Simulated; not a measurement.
The reference is GaP in the zinc blende structure (space group F-43m, No. 216; a = 5.5060 Å). Axes: x, y, z lie along the cube axes.

Computed with DFT with PBE, PAW potentials and a 420 eV plane-wave cutoff, without spin-orbit coupling.

Before the change:

The gap character comes out as direct at Γ and the band gap comes out as 1.58 eV.

Now apply this change: biaxial strain −0.42 %, plane normal [111], relaxed out of plane (Cartesian); in-plane vectors clamped, the third vector and the atoms free.

Problem. How does this affect the gap character?

Solution. The gap character goes from direct at Γ to indirect, Γ → L.

Problem. What does the calculation give for the band gap after the change?

Solution. The band gap falls by 0.01 eV to 1.57 eV.

Problem. Predict the new in-plane stress.

Solution. The mean in-plane stress (compression positive) amounts to +0.8 GPa.

No phonon test of stability was made. The real GaP has an indirect gap at ambient pressure; PBE orders its close-lying valleys differently. k-point labels follow each cell's own Brillouin zone.
